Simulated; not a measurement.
The reference is MgTe in the wurtzite structure (space group P6_3mc, No. 186; a = 4.5609 Å, c = 7.4128 Å).

Modification: every Mg is replaced by Tl, then cell and atoms are relaxed.

Levels (PAW, earlier PAW set): PBEsol (420 eV, no SOC); PBEsol+SOC (420 eV, with spin-orbit coupling).

The geometry is relaxed with PBEsol.

| Property | Value |
|---|---|
| PBEsol pressure | 0.0 GPa |

With PBEsol+SOC at the same geometry, the pressure goes from zero to -0.2 GPa.

Single points use the geometry relaxed with PBEsol. The spin-orbit shifts are approximate. Stability against distortions was not tested. As relaxed here, TlTe is a hypothetical phase, not in the database extracts checked. The runs without spin-orbit coupling are not spin-polarised. TlTe changed shape or symmetry markedly on relaxing and may have left the parent's structure type.
